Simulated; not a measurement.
**rhombohedral Bi (0 0 1) on 4H silicon carbide (0 0 1) (film strained to the substrate, started from cuts of the bulks and a machine-learned relaxation; slabs Si56C56 and Bi18, which can lie off the formulas)**

A periodic stack without vacuum, rhombohedral Bi (0 0 1) on 4H silicon carbide (0 0 1) (film strained to the substrate, started from cuts of the bulks and a machine-learned relaxation; slabs Si56C56 and Bi18, which can lie off the formulas): substrate slab Si56C56, film Bi18, surface cells [[-3, -1], [-2, -3]] and [[2, 1], [1, 2]], film strained by +3.2 and +3.2 %, outermost planes C/Si and Bi/Bi as cut, which need not be the usual terminations and can put a slab off its formula.

The start was prepared with a machine-learned potential, and the result is one local minimum, with the in-plane cell held and forces under 0.04 eV/Å; the film can end far from its bulk form.

Calculation: PBE (plane waves to 420 eV, PAW). No spin–orbit coupling; the runs are not spin-polarised. Its k-point mesh 4×4×1, Fermi–Dirac width 0.05 eV.

```
Property                                                                                                                  Value
--------------------------------------------------------------------------------  ---------------------------------------------
interface area                                                                                                          58.0 Å²
period                                                                                                                  32.58 Å
heights between the nearest atoms of the two slabs at the two interfaces                                        2.15 and 1.68 Å
Bi–Si contacts across the interfaces within 1.22 times the sum of covalent radii                                12, mean 2.87 Å
Bi–C contacts across the interfaces within 1.22 times the sum of covalent radii                                  7, mean 2.47 Å
estimate of the barrier                                                           withheld, since the two interfaces are unlike
slope of the mean potential energy in the substrate                                                              -5.8 MV/cm × e
```

```xyz
130
Lattice="8.1861 0.0000 -0.0395 4.0931 7.0895 -0.0138 -2.2523 -0.9013 32.5881" Properties=species:S:1:pos:R:3 pbc="T T T"
Si     9.8293     5.0849     3.9799
Si     6.8875     6.0736     3.9459
Si     7.4556     3.0713     3.9288
Si     4.5650     4.0720     3.9214
Si     5.1220     1.0402     3.9685
Si     2.2186     2.0474     3.9803
Si    -0.1236     0.0369     4.0034
Si     9.8428     5.0810     9.0050
Si     6.9156     6.0909     9.0220
Si     7.5003     3.0562     9.0145
Si     4.5789     4.0695     9.0328
Si     5.1608     1.0321     9.0264
Si     2.2385     2.0433     9.0395
Si    -0.0997     0.0189     9.0477
Si     8.0733     4.7424     6.4864
Si     5.1487     5.7557     6.4924
Si     5.7311     2.7230     6.4902
Si     2.8213     3.7315     6.5075
Si     3.3903     0.6879     6.5025
Si     8.6566     1.7161     6.4746
Si    10.4113     6.7779     6.4815
Si     9.2116     3.4129     1.4844
Si     6.2977     4.4165     1.1800
Si     6.8403     1.3700     1.4369
Si     3.9213     2.3802     1.3515
Si     8.6582     6.4115     1.4947
Si     1.6415     0.3501     1.4894
Si     3.4009     5.4741     1.4875
C      9.8326     5.0848     5.8719
C      6.8991     6.0828     5.8579
C      7.4761     3.0642     5.8463
C      4.5689     4.0695     5.8472
C      5.1369     1.0355     5.8727
C      2.2273     2.0460     5.8856
C     -0.1161     0.0289     5.9029
C      9.8523     5.0684     0.8666
C      6.9362     6.1525     0.7841
C      7.5013     3.0110     0.7960
C      4.4681     4.0993     0.7631
C      5.0752     0.9949     0.8212
C      2.1191     2.0486     0.8658
C     -0.1157     0.0841     0.9041
C      8.0840     4.7429     8.3964
C      5.1583     5.7555     8.4063
C      5.7427     2.7204     8.4028
C      2.8262     3.7305     8.4191
C      3.4025     0.6891     8.4154
C      0.4811     1.7101     8.4264
C     10.4210     6.7733     8.3895
C      9.2253     3.4076     3.3721
C      6.3008     4.4098     3.2259
C      6.8615     1.3726     3.3491
C      3.9520     2.3854     3.3061
C      8.6551     6.4185     3.3780
C      1.6390     0.3518     3.3900
C      3.3922     5.4485     3.3846
Si     9.8634     5.0794    14.0768
Si     6.9470     6.0770    14.0687
Si     7.5274     3.0509    14.1048
Si     4.6037     4.0609    14.1027
Si     5.1974     1.0363    14.0742
Si     2.2502     2.0418    14.0890
Si    -0.0707     0.0151    14.1221
Si     9.9469     5.0762    19.1753
Si     6.9935     6.1657    19.1391
Si     7.5507     3.0450    19.2445
Si     4.5929     4.1126    19.2051
Si     5.1315     1.0014    19.1457
Si     2.3470     1.9801    19.1563
Si    -0.0735    -0.0499    19.2235
Si     8.1328     4.7448    16.6510
Si     5.2185     5.7531    16.6213
Si     5.7753     2.7152    16.6653
Si     2.8568     3.7101    16.6296
Si     3.4453     0.6870    16.5241
Si     0.5247     1.6885    16.6901
Si     6.3600    -0.3143    16.6110
Si     9.2635     3.3941    11.5400
Si     6.3449     4.3980    11.5567
Si     6.9344     1.3683    11.5498
Si     4.0036     2.3809    11.5644
Si     8.6864     6.4301    11.5434
Si     1.6663     0.3505    11.5729
Si     3.4219     5.4175    11.5751
C      9.8748     5.0766    15.9900
C      6.9604     6.0694    15.9598
C      7.5367     3.0492    16.0433
C      4.6138     4.0614    16.0162
C      5.2106     1.0412    15.9664
C      2.2520     2.0407    15.9814
C     -0.0628     0.0126    16.0366
C      9.8522     5.0796    10.9115
C      6.9267     6.0891    10.9287
C      7.5106     3.0540    10.9175
C      4.5874     4.0684    10.9383
C      5.1731     1.0315    10.9330
C      2.2460     2.0421    10.9469
C     -0.0900     0.0152    10.9546
C      8.1496     4.7467    18.6178
C      5.2410     5.7586    18.5285
C      5.7745     2.7180    18.6382
C      2.8655     3.6960    18.5361
C      3.4534     0.6869    18.3557
C      0.5346     1.6754    18.6698
C      6.3571    -0.3096    18.5187
C      9.2688     3.3963    13.4518
C      6.3540     4.3909    13.4679
C      6.9496     1.3685    13.4617
C      4.0100     2.3799    13.4738
C      8.6989     6.4314    13.4527
C      1.6771     0.3455    13.4821
C      3.4316     5.4157    13.4924
Bi     0.6855     0.9881    29.1280
Bi     4.8978     3.2871    29.3140
Bi     8.9106     5.7550    29.2070
Bi     3.4918     5.5770    27.7414
Bi     3.4020     1.1906    27.5814
Bi     7.4074     3.6134    27.4668
Bi     3.4520     5.4124    21.4566
Bi     3.5006     0.6831    21.4149
Bi     7.5942     3.4544    21.9418
Bi     5.9401     6.1364    31.3810
Bi     6.3530     0.7960    31.6496
Bi     0.6465     3.4571    31.4804
Bi     6.1768     5.6463    25.3698
Bi     6.3240     0.9195    25.5543
Bi     2.1294     3.2072    25.3474
Bi     0.5771     1.1034    23.6160
Bi     4.9701     3.1796    23.8108
Bi     8.9559     5.7620    23.9353
```
